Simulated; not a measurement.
The reference is AlN in the zinc blende structure (space group F-43m, No. 216).

```
CELL_PARAMETERS angstrom
      0.00000     2.17113     2.17113
      2.17113     0.00000     2.17113
      2.17113     2.17113     0.00000
ATOMIC_POSITIONS crystal
  Al 0.00000 0.00000 0.00000
  N  0.25000 0.25000 0.25000
```

Cartesian axes are those of the cell as printed.

Calculations: Kohn–Sham DFT with the LDA functional, run with PAW and 420 eV plane waves, spin-orbit coupling left out.

Perturbation: the cell is compressed by 1.50 % along z with no lateral relaxation; the atoms relax in the strained cell.

Predict the stress tensor and what it implies for the stiffness.

Stress of the strained cell less that of the base (GPa, compression positive):
```
   2.62    0.00    0.00
   0.00    2.62    0.00
   0.00    0.00    4.51
```

Then −Δσ_ii/ε with ε = -0.0150 gives secant stiffness values (nonlinear terms included at this strain): C33 ≈ 301 GPa, C13 ≈ 174 GPa and C23 ≈ 174 GPa.

Whether these cells are dynamically stable was not tested. This is not the structure that AlN has at room temperature and ambient pressure.
